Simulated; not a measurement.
## ZrS2, response to strain

Consider ZrS2 in the CdI2 type structure (space group P-3m1, No. 164; a = 3.578 Å, c = 5.540 Å; layered, stacked along the Cartesian z axis). Axes: x lies along a and z along c of the hexagonal cell.

Strains are applied to the cell and any free atomic positions relax.

All numbers come from PBEsol-D3(BJ), no spin-orbit coupling.

Notes on the quantities. pressure: mean of the normal stresses, compression positive.

```json
[
 {"case": "base", "pressure": "0.00 GPa", "volume per atom": "20.48 Å³", "band gap": "0.29 eV", "width of the top valence band": "2.29 eV", "smallest direct gap": "1.22 eV"},
 {"case": "uniaxial strain ε_zz = −2.50 %", "pressure": "1.00 GPa", "volume per atom": "19.96 Å³", "band gap": "0.15 eV", "width of the top valence band": "2.52 eV", "smallest direct gap": "1.05 eV"},
 {"case": "uniaxial strain ε_zz = −1.50 %", "pressure": "0.57 GPa", "volume per atom": "20.17 Å³", "band gap": "0.21 eV", "width of the top valence band": "2.40 eV", "smallest direct gap": "1.12 eV"},
 {"case": "uniaxial strain ε_zz = −1.00 %", "pressure": "0.36 GPa", "volume per atom": "20.27 Å³", "band gap": "0.23 eV", "width of the top valence band": "2.35 eV", "smallest direct gap": "___"},
 {"case": "uniaxial strain ε_zz = −0.50 %", "pressure": "___", "volume per atom": "20.37 Å³", "band gap": "0.26 eV", "width of the top valence band": "2.32 eV", "smallest direct gap": "1.18 eV"},
 {"case": "uniaxial strain ε_zz = +0.50 %", "pressure": "-0.15 GPa", "volume per atom": "20.58 Å³", "band gap": "0.32 eV", "width of the top valence band": "2.26 eV", "smallest direct gap": "1.25 eV"},
 {"case": "uniaxial strain ε_zz = +1.00 %", "pressure": "-0.28 GPa", "volume per atom": "20.68 Å³", "band gap": "0.35 eV", "width of the top valence band": "2.23 eV", "smallest direct gap": "1.27 eV"},
 {"case": "uniaxial strain ε_zz = +2.00 %", "pressure": "-0.53 GPa", "volume per atom": "20.88 Å³", "band gap": "0.42 eV", "width of the top valence band": "2.20 eV", "smallest direct gap": "___"},
 {"case": "uniaxial strain ε_zz = +2.50 %", "pressure": "-0.65 GPa", "volume per atom": "20.99 Å³", "band gap": "0.44 eV", "width of the top valence band": "2.18 eV", "smallest direct gap": "1.32 eV"},
 {"case": "uniaxial strain ε_zz = +3.00 %", "pressure": "-0.71 GPa", "volume per atom": "21.09 Å³", "band gap": "0.48 eV", "width of the top valence band": "2.15 eV", "smallest direct gap": "1.34 eV"}
]
```

Task: Fill in the withheld entries from the trend.

Result: 
- uniaxial strain ε_zz = −1.00 %, smallest direct gap: 1.15 eV
- uniaxial strain ε_zz = −0.50 %, pressure: 0.17 GPa
- uniaxial strain ε_zz = +2.00 %, smallest direct gap: 1.30 eV

Stability against distortions was not tested. The small gaps are those of PBEsol, which as a semilocal functional underestimates the gap of ZrS2.
